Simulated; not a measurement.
Surface: beta-cristobalite SiO2(111) with single silanols, 2x2 cell, lowest Si atoms H-capped and held; cell 10.3 x 10.3 Å at 60°; in-plane lattice constant set by hand; about 7 Å thick over the host's atoms, 24 atoms held. Calculation: PBE-D3(BJ) (plane waves to 420 eV, PAW). Sampling: 1x1x1 k points. The slab states were run without spin polarisation. No Hubbard U. Results hold for this slab, coverage and mesh. All energies are electronic energies at 0 K, without vibrations. Each state was relaxed from one prepared geometry.

One H2O a cell is brought to the surface left by an earlier step (the surface fragment of TiF4 exchanges a second ligand with a neighbouring O-H group), after HF has left. Relaxed result near the molecule:

| atom | x (Å) | y (Å) | z (Å) |
|---|---|---|---|
| O(48) | 9.663 | 0.663 | 8.943 |
| O(50) | 8.083 | 3.328 | 8.953 |
| O(52) | 12.818 | 4.069 | 9.297 |
| H(53) | 12.063 | 3.556 | 9.639 |
| O(54) | 5.192 | -0.228 | 9.295 |
| H(55) | 5.931 | 0.080 | 9.846 |
| Ti(a0) | 8.908 | 2.020 | 9.918 |
| F(a2) | 7.625 | 1.021 | 10.726 |
| F(a4) | 10.496 | 2.729 | 10.472 |
| O(c0) | 8.370 | 3.231 | 11.809 |
| H(c1) | 8.778 | 4.112 | 11.778 |
| H(c2) | 7.412 | 3.370 | 11.888 |

Question: What is the adsorption energy against the free H2O and the slab before, and how much of it is dispersion?

Answer: -0.44 eV (negative: bound); the D3 term gives -0.10 eV of it. Bonds to the surface: Ti(a0)-O(c0) 2.31 Å.

Here TiF4 is the monomer. The cristobalite slab is an idealised model of a hydroxylated silica surface, not a relaxed bulk phase.
